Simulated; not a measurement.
Surface: wurtzite AlN(10-10), 3x2 cell, 3 double layers, lowest double layer fixed; cell 9.3 x 10.0 Å; two cation sites carry OH and two anion sites H; about 6 Å thick over the host's atoms, 24 atoms held. These are PBE-D3(BJ) (plane waves to 420 eV, PAW) values and carry that method's errors. k mesh 1 x 1 x 1. The slab states were run without spin polarisation. Slab thickness, cell and mesh are as stated and are not converged limits. No zero-point or entropy terms are included. Each state was relaxed from one prepared geometry.

One H2O a cell is brought to the surface left by an earlier step (TMA exchanges a ligand with a surface O-H group and alkane forms), after CH4 has left. Relaxed result near the molecule:

```csv
atom,x (Å),y (Å),z (Å)
N(0),-0.008,1.896,7.161
N(12),0.111,6.760,7.343
Al(13),-0.038,4.847,7.229
Al(14),1.536,7.418,6.352
N(36),3.168,6.938,7.102
Al(37),3.016,5.003,7.333
Al(50),-1.574,2.488,6.414
N(51),-1.620,4.378,6.378
Al(61),-3.187,4.888,7.317
O(72),2.381,5.295,8.943
O(74),-3.445,4.662,9.022
H(75),-3.567,3.757,9.339
H(76),3.176,7.135,8.110
Al(a0),0.857,6.180,9.149
C(a5),0.657,7.594,10.478
H(a6),1.090,7.301,11.444
H(a7),1.165,8.522,10.164
H(a8),-0.399,7.851,10.648
C(a9),-0.307,4.441,9.274
H(a10),0.284,4.402,10.213
H(a11),-0.198,3.385,8.954
H(a12),-1.360,4.604,9.534
O(b0),2.320,4.505,11.539
H(b1),2.716,3.656,11.782
H(b2),2.582,4.660,10.596
```

Problem. What is the adsorption energy against the free H2O and the slab before, and how much of it is dispersion?

Solution. -0.44 eV (negative: bound); the D3 term gives -0.12 eV of it. Its closest contacts to the rest of the cell: H(b2)...O(72) 1.78 Å, H(b2)...H(a10) 2.34 Å, O(b0)...H(a10) 2.43 Å.

Here TMA is trimethylaluminium monomer, Al(CH3)3.
